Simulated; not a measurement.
# Cu: tensor shear ε_xy = +2.89 %

Start from Cu in the fcc (Cu type) structure (space group Fm-3m, No. 225; a = 3.629 Å; relaxed with 0.1 eV smearing). Axes: x, y, z lie along the cube axes.

It is then changed as follows: a pure shear with ε_xy = ε_yx = 0.0289, atoms relaxed at fixed cell.

Method: PBE, scalar-relativistic without spin-orbit coupling, earlier PAW set. k-mesh 31×31×31 (Γ-centred); smearing 0.1 eV (Fermi–Dirac).

```json
[
 {"quantity": "space group", "base": "Fm-3m (No. 225)", "changed": "Immm (No. 71)", "shift": "–"},
 {"quantity": "shortest interatomic distance", "base": "2.566 Å", "changed": "2.492 Å", "shift": "-0.074 Å"},
 {"quantity": "energy relative to the base (free energy F)", "base": "0 meV/atom", "changed": "+9.9 meV/atom", "shift": "+9.9 meV/atom"},
 {"quantity": "band gap", "base": "zero", "changed": "zero", "shift": "–"},
 {"quantity": "stress (xx, yy, zz, yz, xz, xy; compression positive)", "base": "–", "changed": "(0.8, 0.8, -0.1, 0.0, 0.0, -4.6) GPa", "shift": "–"}
]
```

Final structure:

```
Cu
1.0
    0.05244     1.81450     1.81450
    1.81450     0.05244     1.81450
    1.86694     1.86694     0.00000
Cu
1
Direct
  0.00000   0.00000   0.00000
```

The cells carry an imposed strain or load. Whether these cells are dynamically stable was not tested. The final runs are not spin-polarised.
